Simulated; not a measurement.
Start from TiO2 in the rutile structure (space group P4_2/mnm, No. 136; a = 4.644 Å, c = 2.964 Å).

(Cell as relaxed with PBE.)

Levels (PAW, earlier PAW set): PBE (420 eV, without spin-orbit coupling); r2SCAN (500 eV, without spin-orbit coupling).

Each level relaxes its own structure.

```
base                      PBE    r2SCAN
-------------------  --------  --------
volume per atom      10.65 Å³  10.41 Å³
lattice parameter a   4.644 Å   4.597 Å
band gap              1.86 eV   2.22 eV
```

The change: cell and atoms relaxed at a pressure of 1.5 GPa.

| quantity | PBE | r2SCAN |
|---|---|---|
| band gap | 1.87 eV | 2.23 eV |
| electron mass (principal values) | 0.57, 1.1, 1.2 mₑ (at Γ) | 0.58, 1.2, 1.2 mₑ (at Γ) |
| c/a ratio | 0.639 | 0.644 |

PBE's band gap lies 0.36 eV below r2SCAN's; PBE's c/a ratio lies 0.0042 below r2SCAN's. Neither level is exact; r2SCAN is the comparison here, not a measurement.

Load acts through the strain it causes; cell and atoms are relaxed under it. Effective masses come from finite differences of ±0.01 Å⁻¹. The two heavier electron masses lie in the plane normal to c and are equal by symmetry; PBE's 1.1 and 1.2 mₑ differ only through finite-difference noise and rounding. Whether these cells are dynamically stable was not tested. All final runs are without spin polarisation.
